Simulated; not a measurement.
Step 4 of the relaxation of N on the O site + O vacancy in monoclinic HfO2, charge +1: positions (Å) and forces (eV/Å). All values below come from PBE, PAW (plane waves to 420 eV). 2×2×2 shifted k-points, no spin polarisation. The relaxation began from host sites, with small random moves.

```
95
Lattice="10.3230 0.0000 0.0034 0.0000 10.4240 0.0000 -1.8001 0.0000 10.5525" Properties=species:S:1:pos:R:3:forces:R:3 pbc="T T T"
Hf     1.2176     0.2134     1.1229    0.0552    0.1205    0.0634
Hf     0.7036     2.3001     3.7833    0.1024    0.0939   -0.0445
Hf     3.4403     2.8358     1.5508    0.0353   -0.0157    0.0875
Hf     2.9721     4.9854     4.1531    0.1278   -0.0362    0.0083
N     -0.4131     0.7838     4.6148   -0.0367   -0.0122    0.1506
O     -0.0051     1.6849     1.8659    0.0080   -0.0256   -0.0264
O      1.4133     3.8585     5.1681   -0.0284   -0.0043    0.0285
O      1.8844     3.9820     2.5082   -0.0232   -0.0014   -0.0169
O      2.3525     1.2677     2.7902   -0.0290   -0.0861    0.0179
O      2.8010     1.3354     0.1454   -0.0083   -0.0422   -0.0442
O      4.2058     3.4903     3.4550   -0.0325    0.0182   -0.0102
O      4.6604     4.3148     0.8062    0.0129    0.0343   -0.0316
Hf     0.5388     0.3322     6.3840    0.1767    0.0710   -0.0110
Hf    -0.1260     2.3686     9.0441    0.0420    0.0368    0.0148
Hf     2.6051     2.8773     6.8490   -0.0105    0.0587    0.0126
Hf     2.0972     4.9985     9.4616    0.0944   -0.1029    0.0728
O     -1.3426     0.9143     9.8106   -0.0460    0.0227   -0.0590
O     -0.8806     1.6116     7.1874    0.0077   -0.0342    0.0256
O      0.5220     3.8803    10.4336   -0.0090    0.0091   -0.0162
O      0.9912     3.9638     7.8048   -0.0056   -0.0043   -0.0107
O      1.5231     1.3259     8.0758   -0.0245   -0.0575   -0.0145
O      2.0423     1.3607     5.4561   -0.0659   -0.0867   -0.0047
O      3.3613     3.5414     8.7189   -0.0164   -0.0079    0.0078
O      3.7627     4.3300     6.0544   -0.0213   -0.0264    0.0003
Hf     1.2477     5.4605     1.1003   -0.0964   -0.0542   -0.0015
Hf     0.7552     7.6039     3.7460    0.0397   -0.0122   -0.0945
Hf     3.4725     8.0305     1.5495   -0.0339    0.0332   -0.0077
Hf     3.0588    10.1893     4.1674    0.0588    0.0867   -0.0469
O     -0.4172     6.0788     4.4633    0.0228    0.0037    0.0109
O      0.0236     6.9326     1.8472   -0.0080    0.0022    0.0123
O      1.4724     9.0836     5.1794   -0.0637   -0.0002    0.0176
O      1.9084     9.1496     2.5271    0.0148   -0.0233    0.0455
O      2.3646     6.4985     2.7592   -0.0101    0.0304   -0.0075
O      2.8225     6.5586     0.1216   -0.0113    0.0558   -0.0176
O      4.2794     8.7212     3.4510   -0.0282   -0.0228   -0.0522
O      4.6641     9.5256     0.7971   -0.0142   -0.0241    0.0071
Hf     0.3387     5.4298     6.3632   -0.0437   -0.0487    0.0047
Hf    -0.1026     7.6451     8.9774   -0.0767   -0.1002    0.0680
Hf     2.5874     8.0373     6.8004    0.1580   -0.1118    0.1202
Hf     2.1162    10.2096     9.4747    0.0301    0.1081   -0.0114
O     -1.3398     6.1783     9.7136    0.0396    0.0271    0.0103
O     -0.8629     7.0340     7.0116    0.0345    0.0300    0.0119
O      0.5205     9.0824    10.4267    0.0036    0.0022   -0.0357
O      0.9936     9.1900     7.7755   -0.0281    0.0471   -0.0417
O      1.4357     6.4953     8.0346   -0.0330    0.0865   -0.0625
O      1.9146     6.5440     5.3999   -0.0107    0.0592   -0.0029
O      3.2916     8.7044     8.7260   -0.0235    0.0138   -0.0331
O      3.8371     9.5049     6.0735   -0.0645   -0.0278   -0.0147
Hf     6.3707     0.2258     1.0875   -0.0253    0.0906   -0.0467
Hf     5.9167     2.4067     3.7254   -0.0167   -0.0239    0.0181
Hf     8.6344     2.8480     1.5186    0.0558   -0.0148    0.1140
Hf     8.1878     4.9678     4.1819   -0.0683   -0.0416   -0.0699
O      4.7984     0.8523     4.4767   -0.0450   -0.0451    0.0216
O      5.1574     1.7081     1.8430    0.0555   -0.0337   -0.0323
O      6.5908     3.8593     5.1562    0.0304    0.0420    0.0163
O      7.0371     3.9384     2.5087    0.0096    0.0157   -0.0229
O      7.5051     1.2847     2.6998    0.0290    0.0204    0.0284
O      7.9779     1.3533     0.1055    0.0120   -0.0296    0.0093
O      9.3609     3.4810     3.4349   -0.0039    0.0127   -0.0173
O      9.8563     4.3266     0.7863    0.0070    0.0195   -0.0049
Hf     5.5215     0.2398     6.3981   -0.0088    0.0189   -0.1077
Hf     5.0590     2.3884     9.0186   -0.0948    0.0936   -0.0244
Hf     7.7619     2.8066     6.8281   -0.0434    0.1205   -0.1162
Hf     7.3021     4.9798     9.4695   -0.0136    0.0385   -0.0028
O      3.8379     0.9012     9.7498   -0.0325   -0.0428    0.0085
O      4.3294     1.7312     7.1168    0.0131   -0.0194    0.0283
O      5.7044     3.8864    10.4329    0.0027   -0.0340   -0.0310
O      6.1737     3.9514     7.7947    0.0008   -0.0421    0.0000
O      6.6521     1.2614     8.0338    0.0051   -0.0274    0.0346
O      7.1010     1.3532     5.3849    0.0320   -0.0430    0.0216
O      8.5054     3.5058     8.7192    0.0021   -0.0189   -0.0110
O      8.9384     4.3141     6.0932    0.0220    0.0236    0.0097
Hf     6.3822     5.4227     1.0927    0.0247   -0.0676    0.0342
Hf     5.9673     7.5657     3.7159   -0.0262    0.0228    0.1685
Hf     8.6183     8.0325     1.5603    0.0314   -0.0729   -0.1143
Hf     8.1890    10.3328     4.0646   -0.1619   -0.0214   -0.0882
O      4.7203     6.1010     4.4554    0.0133    0.0161   -0.0161
O      5.2021     6.9209     1.8656   -0.0382    0.0026   -0.0018
O      6.9974     9.1248     5.3269   -0.0752   -0.0053   -0.0310
O      7.0156     9.1528     2.5147   -0.0025    0.0079   -0.0426
O      7.5351     6.4582     2.7646   -0.0101    0.0279    0.0024
O      7.9658     6.5606     0.1244    0.0026    0.0083    0.0037
O      9.3503     8.6937     3.4884    0.0629    0.0117    0.0400
O      9.8384     9.4947     0.7840    0.0339   -0.0278   -0.0491
Hf     5.4592     5.3941     6.3465    0.0097    0.0295    0.0201
Hf     4.9921     7.6161     9.0488    0.0450   -0.1158    0.0114
Hf     7.6058     7.8791     6.9249   -0.0070   -0.0710   -0.0858
Hf     7.2786    10.2137     9.4580   -0.0320    0.0174    0.1403
O      3.8091     6.1205     9.7767   -0.0141    0.0085   -0.0149
O      4.3017     6.9136     7.1297   -0.0806    0.0449   -0.0208
O      5.6914     9.0955    10.4436   -0.0127    0.0047    0.0066
O      6.0927     9.1442     7.8335    0.0337   -0.0054    0.0305
O      6.6248     6.4823     8.0491   -0.0399   -0.0354    0.0165
O      7.0296     6.5193     5.3924    0.0530    0.0465    0.0096
O      8.5489     8.8653     8.5218    0.1066    0.0129    0.0773
```

The cell's energy here lies 0.021 eV above the relaxed end, reached after 7 steps.
